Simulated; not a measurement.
O2 on monolayer 1H WS2, one in a 3x3 cell, energies for each (79.2 Å²). Energies are against O2(g), without zero-point or thermal terms; each row is named by its start.

Host crystal: monolayer 1H WS2, with a band gap (PBE, scalar-relativistic without spin-orbit coupling).

Calculation: PBE with D3(BJ) dispersion (plane waves to 420 eV, PAW).

Set-up: 29 atoms; mesh 2x2x1; 0.01 eV smearing; dipole correction on; 1 atoms held, the rest relaxed; each run with such symmetry as its start has; spin-polarised from one start with parallel moments (other orders not tried), no spin-orbit, no U.

A negative adsorption energy means that the adsorbate is more stable on the surface than in its reference. Starts that drift may end in the same place. Heights count from the host atoms within 0.3 Å of the top one.

```tsv
starting site	E_ads (eV)	height (Å)	nearest host atom (Å)	bonded to	change of the vacuum step (eV)	lateral drift (Å)	moment (μB)
top S	-0.10	3.48	S 3.55	none within bonding distance	-0.01	0.6	2.0
over W at depth 1.6 Å	-0.11	3.16	S 3.57	none within bonding distance	-0.01	0.2	2.0
hollow S-S-S	-0.11	3.12	S 3.57	none within bonding distance	-0.02	0.1	2.0
bridge S-S (span 3.2 Å)	-0.11	3.15	S 3.51	none within bonding distance	-0.01	0.1	2.0
```
